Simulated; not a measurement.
Subject: the surface energy of the clean, stoichiometric GaAs(110) slab with buckled faces (As outward, Ga inward), the mean of its two faces. Reaction: 8 GaAs (zinc blende) → cell A.

Cell A: a slab of GaAs (zinc blende, F-43m) cut along (110), 16 atoms, rectangular cell of 5.75 × 4.06 Å (23.4 Å²), symmetry Pmn2₁ within 0.02 Å, 14.7 Å thick under 16 Å of vacuum, in-plane vectors held at the crystal's; planes from bottom to top: As | Ga | GaAs × 6 | Ga | As; no added or foreign atoms; the surface Ga, one on each face, is bound to 3 As at 2.46 Å; spin state with PBE: run without spin, k-point mesh 5×7×1.
```xyz
16
Lattice="5.7468 0.0000 0.0000 0.0000 4.0636 0.0000 0.0000 0.0000 30.2227" Properties=species:S:1:pos:R:3 pbc="T T T"
As     1.3314     1.0159     7.7617
As     4.3980     3.0477    10.0545
As     1.4961     1.0159    12.0340
As     4.3799     3.0477    14.1171
As     1.5065     1.0159    16.1055
As     4.3696     3.0477    18.1887
As     1.5246     1.0159    20.1681
As     4.2048     3.0477    22.4610
Ga     0.0975     1.0159     9.9438
Ga     2.5290     3.0477     8.4606
Ga     0.0681     1.0159    14.0703
Ga     2.9405     3.0477    12.0955
Ga     0.0671     1.0159    18.1272
Ga     2.9415     3.0477    16.1523
Ga    -0.3445     1.0159    21.7620
Ga     2.9709     3.0477    20.2789
```

Reference: GaAs (zinc blende, F-43m), 2 atoms in the cell, the relaxed perfect crystal repeated, atoms not moved again, k-point mesh 5×7×14 on the run's own vectors.

Computed with an electronic-structure code (plane waves, PAW), its PAW set soft_1, cutoff 420 eV, 500 eV for r2SCAN. The structures are at rest with PBE, within the held lattices; other levels are single points on them. HSE06 runs on coarser k-point meshes, mended by the PBE difference between the two meshes. Neutral cells; Fermi-Dirac smearing of at most 0.05 eV in the solids, energies taken to zero width. The lattices are those relaxed with PBE, so at other levels the solids can be strained, which adds to the spread. A dispersion term (D3(BJ), or D4 for r2SCAN) was computed beside these levels and is taken off wherever the name lacks it. Space groups of crystals are read within 0.01 Å. No zero-point or thermal terms. No structure search was made; lower ones may exist. Values are for these cell sizes. Cell A has symmetry Pmn2₁ within 0.02 Å and got no random move, so less symmetric positions, which may lie lower, weren't tried.

Question: Predict the value from r2SCAN.

Answer: 0.71 J/m², for 8 GaAs (zinc blende) → cell A.

Question: How does the value move with the functional?

Answer: 
```
Level  value (J/m²)  less r2SCAN
-----  ------------  -----------
PBE            0.56        -0.15
HSE06          0.67        -0.04
```

The levels shown span 0.15 J/m², from PBE (0.56) to r2SCAN (0.71).

The program is a quantum-chemistry and plane-wave code.
